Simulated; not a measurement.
## K: x(Cs) = 0.25, 4 atoms, Cmmm

The reference is K in the bcc (W type) structure (space group Im-3m, No. 229; a = 5.212 Å).

The other end (x = 1) is Cs in the bcc (W type) structure (space group Im-3m, No. 229): 107.87 Å³/atom, gap zero.

Modification: a fraction x = 0.25 of the K sites is given to Cs, ordered in a cell of 4 atoms (starting symmetry Cmmm) and fully relaxed.

The values are results of Kohn–Sham DFT with the PBEsol functional, run with PAW and 420 eV plane waves, no SOC, not measurements. k-mesh 9×9×4 (Γ-centred); smearing 0.05 eV (Fermi–Dirac), for the changed cell.

```csv
quantity,base,changed,shift
volume per atom,70.80 Å³,79.72 Å³,+8.92 Å³
band gap,zero,zero,–
mixing energy (to 0.01 eV only: unlike meshes or grids),–,+0.01 eV/atom,–
```

Final structure:

```
CELL_PARAMETERS angstrom
      3.59578    -3.59760     0.00000
      3.59578     3.59760     0.00000
      0.00000     0.00000    12.32580
ATOMIC_POSITIONS crystal
  Cs 0.00000 0.00000 0.00000
  K  0.50000 0.50000 0.27856
  K  0.00000 0.00000 0.50000
  K  0.50000 0.50000 0.72144
```

Cost of the whole job for the changed cell (relaxation, final SCF and bands): roughly 11 core-minutes.

Each cell is one ordered arrangement of few atoms, which overstates ordering effects compared with a random alloy. No phonon test of stability was made. The final runs are not spin-polarised. Under x(Cs) = 0.25, 4 atoms, Cmmm the cell changed shape so far that it is another structure.
